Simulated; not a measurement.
Worked example: zone-centre phonon calculation of KInO2 (R-3m, 4 atoms in the cell).

Method: LDA (PW92), default PAW files made with PBE (plane waves).

```
CELL_PARAMETERS angstrom
      1.65331     0.95454     6.09432
     -1.65331     0.95454     6.09432
      0.00000    -1.90908     6.09432
ATOMIC_POSITIONS crystal
  K  0.50000 0.50000 0.50000
  In 0.00000 0.00000 0.00000
  O  0.27127 0.27127 0.27127
  O  0.72873 0.72873 0.72873
```

Reference input (self-consistent single point, DFT, LDA (PW92), plane waves, default PAW files made with PBE): basis.ecutwfc = 420 eV; kpoints.mp_grid.grid = 9 9 9; hamiltonian.xc = lda; hamiltonian.pseudopotentials = {kind: paw} (the program's default PAW files); scf.occupations.method = fixed. This run's input differs from it in these lines:

```diff
@@ -19,6 +19,7 @@
   occupations: { method: fixed }
-output:
-  forces: true
-  eigenvalues: true
-  stress: true
+  convergence: { dr2_threshold: 1.0e-03 eV }
+phonons:
+  method: dfpt
+  dielectric: true
+  rigid_motions: translations
```

Output (repeated stretches shortened):

```
SCF iter   1: F=—  HF=-8065.679022 eV  |F-HF|=—  |Δ(HF+E_count)|=         —  Δρ=1.89e-2  dr2=1.82e-1  ethr=1.77e-3  ⟨swp⟩=4.8  Hψ=19540  notcnv=0  defer=351
all-band conjugate gradients solve this SCF's bands
preconditioner: auto → none
SCF iter   2: F=—  HF=-8065.648882 eV  |F-HF|=—  |Δ(HF+E_count)|=   3.01e-2  Δρ=1.34e-2  dr2=7.43e-2  ethr=5.35e-4  ⟨swp⟩=2.0  Hψ=9644  notcnv=0  defer=394
SCF iter   3: F=—  HF=-8065.628758 eV  |F-HF|=—  |Δ(HF+E_count)|=   2.01e-2  Δρ=2.40e-3  dr2=1.80e-3  ethr=2.19e-4  ⟨swp⟩=2.0  Hψ=6406  notcnv=0  defer=408
SCF iter   4: F=—  HF=-8065.628184 eV  |F-HF|=—  |Δ(HF+E_count)|=   5.74e-4  Δρ=6.74e-4  dr2=8.79e-5  ethr=5.31e-6  ⟨swp⟩=2.8  Hψ=7497  notcnv=0  defer=410
iter 5 did not close the SCF: its close was put off for the readings that it lacked (scf_convergence_deferred on its scf_iter line)
SCF iter   5: F=-8065.628149 eV  HF=-8065.628150 eV  |F-HF|=1.20e-6  |Δ(HF+E_count)|=   3.39e-5  Δρ=4.47e-5  dr2=1.61e-6  ethr=2.58e-7  ⟨swp⟩=3.0  Hψ=7790  notcnv=0  defer=410
SCF iter   6: F=-8065.628150 eV  HF=-8065.628150 eV  |F-HF|=2.63e-8  |Δ(HF+E_count)|=   4.85e-7  Δρ=1.76e-5  dr2=9.44e-8  ethr=4.73e-9  ⟨swp⟩=12.1  Hψ=37912  notcnv=0
SCF 1 converged in 6 iterations: F = -8065.628150 eV  dr2 = 9.44e-8
DFPT response loops at Γ: preconditioner auto → Resta (q_TF=auto, 2.498 Å⁻¹)  ε∞=5.3 (no band partly filled) …
── the response to a field inside a basis, on 10×10×10 k-points: an SCF that follows is theirs, and a resumed run solves both again ──
Crystal: 4 atoms, lattice volume = 57.706 Å³
Bands: 18, of which v1, the nominal top of the filled ones, is band 17 counted from 1 (16 counted from 0)
k-points: 110 of 1000
Initial density: handed on by an earlier stage of this run
Initial wavefunctions: pseudopotential atomic-orbital guess (no wavefunctions were taken with the density)
Eigensolver: Dense (110 Hₖ)
   [... lines left out ...]
Free energy (F): -8065.628150 eV
Fermi energy:    7.431574 eV
   [... lines left out ...]
        192.60      1             3.1824
   [... 5 lines left out ...]
  optical modes at Γ + LO–TO along q̂ = [0.0000, 0.0000, 1.0000]:
      ω (cm⁻¹)  modes    IR ((D/Å)²/amu)
        106.01      2             0.2471
        232.47      1             0.7297
        294.53      2            36.1208
        305.01      2             0.0000
        462.58      1             0.0000
        491.63      1            10.4714
```

The run took 10 SCF iterations in all, over two self-consistent calculations: 6 in the first and 4 in the second, on the mesh for the field response. The SCF threshold in force was 1e-7 eV, tighter than the 1e-3 eV set in the input.  The full log also holds: “iter 5 did not close the SCF: its close was put off for the readings that it lacked (scf_convergence_deferred on its scf_iter line)”.

Summary of the result:
Free energy E − TS (on the zero of these files): -8065.6281 eV
Top of the valence band (on the code's own zero): 7.43 eV
Gap on the k-point mesh: 2.17 eV
Zone-centre frequencies (cm⁻¹; negative means imaginary): 0, 0, 0, 106, 106, 193, 295, 295, 305, 305, 374, 463
ε∞, with the field response solved on 10×10×10 k-points and the susceptibility summed on 14×14×14 (xx, yy, zz): 4.22, 4.22, 3.48
Born charges from the same field response (mean of the diagonal, e): K 1.24, In 2.98, O -2.11, O -2.11

The starting cell comes from a database of computed structures (which also holds hypothetical and non-ambient phases and stackings), without a prior relaxation at this level. Its lattice was rescaled by up to half a per cent. The frequencies listed for the zone centre hold no LO-TO term.

Cost on one core of a shared machine: roughly 9 min.

Keys are those of the program.
